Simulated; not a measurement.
Functionals compared on H2O on monolayer 1H MoS2, one in a 3x3 cell, started at the site 'hollow S-S-S', in the program (plane waves, PAW). The structure was relaxed with PBE; the other rows are single points on it, each with its references at the same level. Cutoff 420 eV (500 eV for r2SCAN).

Host crystal: monolayer 1H MoS2, with a band gap (PBE, scalar-relativistic without spin-orbit coupling).

Slab: 30 atoms; k 2x2x1, smearing 0.01 eV, dipole-corrected; 1 atoms held, the rest relaxed; no symmetry held; no spin, no spin-orbit, no U, no dispersion correction. At the end no host atom lies within bonding distance. In PBE it is, or lies within 0.03 eV of, the lowest of the starts that converged. These notes are the PBE run's. Adsorption energies are against H2O(g). A negative adsorption energy means that the adsorbate is more stable on the surface than in its reference.

| functional | adsorption energy (eV) | rough cost of the single point |
|---|---|---|
| PBE | -0.04 | – |
| RPBE | 0.00 | around 100 core-seconds (rough) |
| r2SCAN | -0.07 | roughly 3 core-minutes |
| HSE06 | -0.03 | about 70 core-minutes (a rough figure) |

The program is a code for electronic structure.
